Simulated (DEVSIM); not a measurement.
Structure: Schottky contact on n-type In0.49Ga0.51P, at 350 K.

```
layer (left to right)       material  thickness (μm)  Nd (cm⁻³)  τn (s)  τp (s)
---------------------  -------------  --------------  ---------  ------  ------
1                      In0.49Ga0.51P           0.320     5.4e15  4.8e-8  4.8e-8
```

Left contact: Schottky, work function 5.42 eV, emission velocity 7.6e6 cm/s. Right contact: ohmic. Voltage is applied to the left contact. Recombination: SRH at mid-gap. Mobility is μmin + (μ − μmin)/(1 + (N/Nref)^α).

This is a model device: material constants are rounded textbook-type values typed into the input, and sizes, dopings and lifetimes were drawn at random. Values at 300 K; Nc and Nv go as T^1.5, mobilities as T to minus their exponent, the gap by Varshni's rule with the affinity fixed. The table also holds parameters that only a changed run uses.

```csv
parameter,In0.49Ga0.51P
gap (eV),1.89
affinity (eV),4
permittivity,11.8
Nc (cm⁻³),9e17
Nv (cm⁻³),1.3e19
μn (cm²/Vs),1500
μp (cm²/Vs),80
"μn,min",400
"μp,min",15
"Nref,n",2e16
"Nref,p",1.5e17
αn,0.7
αp,0.8
T exponent of μn,1.66
T exponent of μp,2
Cn (cm⁶/s),3e-30
Cp (cm⁶/s),3e-30
Varshni α (eV/K),0.0005
Varshni β (K),250
```

Model (solved in DEVSIM): 1D drift-diffusion, Boltzmann statistics, complete ionisation; no tunnelling, impact ionisation, image-force lowering or self-heating. Metal contacts follow the ideal Schottky-Mott rule: no Fermi-level pinning, no interface dipoles.

Base results: largest field in the device at zero bias (V/cm) 53000; dark forward voltage at 1 A/cm² (V) 1.005; dark forward voltage at 100 A/cm² (V) 1.155; potential step across the device at zero bias (V) 1.259.

**Question.** What follows from this one change: doping Nd of layer 1 5.4e+15 → 1.6e+17 cm^-3?

**Answer.** largest field in the device at zero bias 53000 → 250000 V/cm; dark forward voltage at 1 A/cm² 1.005 → 0.997 V; dark forward voltage at 100 A/cm² 1.155 → 1.137 V; potential step across the device at zero bias 1.259 → 1.361 V.

**Question.** What follows from this one change: thickness of layer 1 0.32 → 0.96 μm?

**Answer.** largest field in the device at zero bias 53000 → 45000 V/cm; dark forward voltage at 1 A/cm² little changed (1.005 V); dark forward voltage at 100 A/cm² 1.155 → 1.164 V; potential step across the device at zero bias little changed (1.259 V).

**Question.** What follows from this one change: metal work function 5.42 → 5.47 eV?

**Answer.** largest field in the device at zero bias little changed (54000 V/cm); dark forward voltage at 1 A/cm² 1.005 → 1.055 V; dark forward voltage at 100 A/cm² 1.155 → 1.205 V; potential step across the device at zero bias 1.259 → 1.309 V.
